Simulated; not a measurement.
Take a 16-atom supercell of AlP in the zinc blende structure (space group F-43m, No. 216; a = 5.508 Å) at its relaxed geometry as the base.

(Cell as relaxed with PBE.)

Levels (PAW): PBE (420 eV, without spin-orbit coupling); r2SCAN (500 eV, spin-orbit coupling left out).

Each level relaxes its own structure.

The change: one Al atom is removed, atoms relaxed at fixed cell, starting from a slightly rattled geometry.

```tsv
quantity	PBE	r2SCAN
pressure	-0.7 GPa	(withheld)
largest displacement of a host atom from its site in the perfect cell	0.06 Å	(withheld)
```

Question: What does r2SCAN give?

Answer: 
- pressure, r2SCAN: -0.6 GPa
- largest displacement of a host atom from its site in the perfect cell, r2SCAN: 0.06 Å

The two agree on the largest displacement of a host atom from its site in the perfect cell. Neither level is exact; r2SCAN is the comparison here, not a measurement.

Other magnetic orders, which the real material may have, were not ruled out. The cell is small, so the values are those of an ordered compound at a high defect concentration; dilute-limit values will differ. A case with no gap was solved on a k-mesh chosen for an insulator, which is coarse for it.
